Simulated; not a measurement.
Bi2Se3: stacking variants

Start from Bi$_{2}$Se$_{3}$ in the Bi2Te3 type structure (space group R-3m, No. 166).

```
Bi2Se3
1.0
    2.07230     1.19644     9.75526
   -2.07230     1.19644     9.75526
    0.00000    -2.39289     9.75526
Bi Se
2 3
Direct
  0.39938   0.39938   0.39938
  0.60062   0.60062   0.60062
  0.00000   0.00000   0.00000
  0.21420   0.21420   0.21420
  0.78580   0.78580   0.78580
```

Each stacking is fully relaxed; a/√3 is a third of the long diagonal of a hexagonal layer's cell, and shifts in brackets are in units of the in-plane vectors.

Method: Kohn–Sham DFT with the r2SCAN+rVV10 functional, run with PAW and 500 eV plane waves, scalar-relativistic without spin-orbit coupling.

Notes on the quantities. gap character: in this cell's own zone, which can be folded.

```tsv
variant	band gap	gap character	volume per atom
base	0.60 eV	direct at Γ	29.02 Å³
two layers a cell, second turned by 180° and shifted by a/√3 one way, start P6_3mc	0.66 eV	direct at Γ	29.23 Å³
one layer a cell, next layer shifted by a/√3 one way, start R-3m	0.93 eV	indirect, k = (1/3, 1/3, -0.444) in the run's primitive reciprocal basis → Γ	31.53 Å³
two layers a cell, second turned by 180° and not shifted, start P6_3/mmc	0.92 eV	indirect, Γ–M (43 % along) → Γ	31.63 Å³
one layer a cell, next layer not shifted, start P-3m1	0.73 eV	direct at Γ	29.57 Å³
two layers a cell, second shifted by a/√3 one way, start P-3m1	0.76 eV	direct at Γ	30.29 Å³
```

With Bi present, leaving out spin-orbit coupling can change the band edges. Stability against distortions was not tested. k-point labels follow each cell's own Brillouin zone.
